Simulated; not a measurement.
**Effective masses and thermopower of CdTe (Imm2)**

Consider the following.

```yaml
crystal:
  lattice:
    - [0.11027, 3.35993, 3.08148]
    - [3.35993, 0.11027, 3.08148]
    - [3.47020, 3.47020, 0.00000]
  atoms:
    - { symbol: Cd, position: [0.00665, 0.00665, 0.99335] }
    - { symbol: Te, position: [0.24335, 0.24335, 0.25665] }
```

Method: PBE with spin-orbit coupling, rigid bands (plane waves, PAW). Condition of this run: uniaxial stress along [110] of -2.5 GPa (compression positive) (the target of the relaxation). How the cell was made: cell and atoms relaxed with PBEsol, then loaded as said.

```yaml
band_gap: 0.34 eV
hole conductivity mass (300 K, dilute): 0.33 (x), 0.33 (y), 0.26 (z) mₑ
effective density of states N_v (300 K): 4.6e18 cm⁻³
density_of_states_mass_holes: 0.32 mₑ
Seebeck coefficient, p-type 1e19 cm⁻³, 300 K: 185 μV/K
best p-type power factor at 300 K for τ = 10 fs (best axis; densities from 1e16 to 1e21 cm⁻³ tried, whether or not they can be reached): 4.7 μW/(cm·K²) at 3e20 cm⁻³
```

Rigid bands; masses and Seebeck coefficients take one relaxation time τ for all states and one kind of carrier; polarons and phonon drag are left out. Geometry: cell and atoms relaxed with PBEsol.
